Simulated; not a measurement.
CsCl-type CaO (model structure) was calculated with PBE (plane waves, PAW).

Numerical settings: plane-wave cutoff 500 eV, 14×14×14 k mesh, Fermi–Dirac smearing 0.05 eV, scalar-relativistic PAW data made under PBE.

Cell (relaxed at this level):

```cif
data_CaO
_chemical_formula_sum 'Ca1 O1'
_space_group_name_H-M_alt 'P 1'
_space_group_IT_number 1
_cell_length_a 2.93410
_cell_length_b 2.93410
_cell_length_c 2.93410
_cell_angle_alpha 90.000
_cell_angle_beta 90.000
_cell_angle_gamma 90.000
loop_
_space_group_symop_operation_xyz
  'x, y, z'
loop_
_atom_site_label
_atom_site_type_symbol
_atom_site_fract_x
_atom_site_fract_y
_atom_site_fract_z
_atom_site_occupancy
Ca1 Ca 0.00000 0.00000 0.00000 1
O1 O 0.50000 0.50000 0.50000 1
```

Estimate the band gap that the calculation returns.


* **band gap**: 2.78 eV (on the SCF k mesh)

Note: the relaxation could raise the start's symmetry but not lower it, so the cell can be a saddle point.

A model structure was made by putting elements into a prototype or built by hand; it is no filed structure, need not be a known phase, and can be a saddle point held by its symmetry.
